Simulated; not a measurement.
Amorphous Si24O30C8N6H6, 74 atoms at 2.16 g/cm³, one PBE-relaxed geometry, zone centre. Methods: PBE, scalar-relativistic without spin-orbit coupling; r2SCAN, scalar-relativistic without spin-orbit coupling; HSE06, scalar-relativistic without spin-orbit coupling. Plane waves to 420 eV (r2SCAN 500 eV); exact exchange is cut at the cell's faces. At PBE the levels at the empty edge of the gap are localised (band-tail or defect states), and the nearest spread-out levels lie 1.4 eV apart at the zone centre. The higher rungs were started with moments on some atoms, which died out.

A CHGNet melt-quench gave the starting glass, which DFT then relaxed. O and N atoms were pushed apart under 1.9 Å during the dynamics, to hinder bonds among them. The hot cell started wider than the set density and was brought back towards it in steps. It is the lowest in DFT energy of 2 quenches. It is a model cell: composition and starting density were chosen by hand, and all elements were melted together. No dispersion term was used. Its density started from a set value of 2.20 and ended at 2.16 g/cm³. The simulated quench (nominally 470 K/ps over its main leg) is rapid and tends to freeze in more defects than a deposited or slowly cooled glass has. Values belong to this one cell and scatter from quench to quench. The volume was free in the relaxation, at fixed shape. Stress components on the final sampling reach 1.5 GPa.

The relaxation ran on the zone centre alone. At PBE the level gap is 0.88 eV on a 2×2×2 Γ-centred mesh, and the spacing at the zone centre alone 0.89 eV.

Task: What zone-centre spacing does r2SCAN give, roughly?

Result: 1.05 eV (+0.16 eV against PBE).

Task: What zone-centre spacing does HSE06 give, roughly?

Result: 1.81 eV (+0.92 eV against PBE).

The highest filled and the lowest empty state spread over these numbers of atoms (participation numbers): PBE: 7.1 and 4.9; r2SCAN: 6.9 and 4.8; HSE06: 6.5 and 5.0.
